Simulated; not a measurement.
**Effect of uniaxial strain ε_xx = −0.75 % on ZnSiP2**

Base system: ZnSiP₂ in the chalcopyrite structure (space group I-42d, No. 122; a = 5.3064 Å, c = 10.3798 Å). Axes: x, y, z lie along a, b, c of the conventional cell.

It is then changed as follows: uniaxial strain ε_xx = −0.75 %, all other strain components held at zero, atoms relaxed at fixed cell.

Calculations: plane-wave PAW DFT at the LDA level (unnamed code 420 eV), no spin-orbit coupling. Settings: 9×9×9 k-points, 0.05 eV Fermi–Dirac smearing.

```csv
quantity,base,changed,shift
volume per atom,18.27 Å³,18.13 Å³,-0.14 Å³
space group,I-42d (No. 122),I2_12_12_1 (No. 24),–
shortest interatomic distance,2.242 Å,2.237 Å,-0.005 Å
energy relative to the base (free energy F),0 meV/atom,+0.5 meV/atom,+0.5 meV/atom
"pressure (mean of the normal stresses, compression positive)",0.00 GPa,0.74 GPa,+0.745 GPa
band gap,1.11 eV,1.12 eV,+0.01 eV
gap character,direct at Γ,direct at Γ,–
electron mass,"1.5 mₑ along c, 0.24 mₑ across (at Γ)","1.5 mₑ along z, 0.24 mₑ across (at Γ)",–
hole mass,"0.17 mₑ along c, 0.36 mₑ across (at Γ)","0.17 mₑ along z, 0.36 mₑ across (at Γ)",–
"valence-band top at Γ (three highest levels, from the VBM)","0.00, -0.11, -0.11 eV","0.00, -0.07, -0.12 eV",–
"stress (xx, yy, zz, yz, xz, xy; compression positive)",–,"(1.14, 0.52, 0.57, 0.00, 0.00, 0.00) GPa",–
```

Final structure:

```
CELL_PARAMETERS angstrom
     -2.63330     2.65320     5.18990
      2.63330    -2.65320     5.18990
      2.63330     2.65320    -5.18990
ATOMIC_POSITIONS crystal
  Zn 0.99984 0.99984 0.00000
  Zn 0.75016 0.25016 0.50000
  Si 0.50011 0.50011 0.00000
  Si 0.24989 0.74989 0.50000
  P  0.87500 0.86270 0.48770
  P  0.13789 0.62500 0.01289
  P  0.37500 0.38730 0.51230
  P  0.61211 0.12500 0.98711
```

Effective masses come from finite differences of ±0.01 Å⁻¹. Stability against distortions was not tested. k-point labels follow each cell's own Brillouin zone.
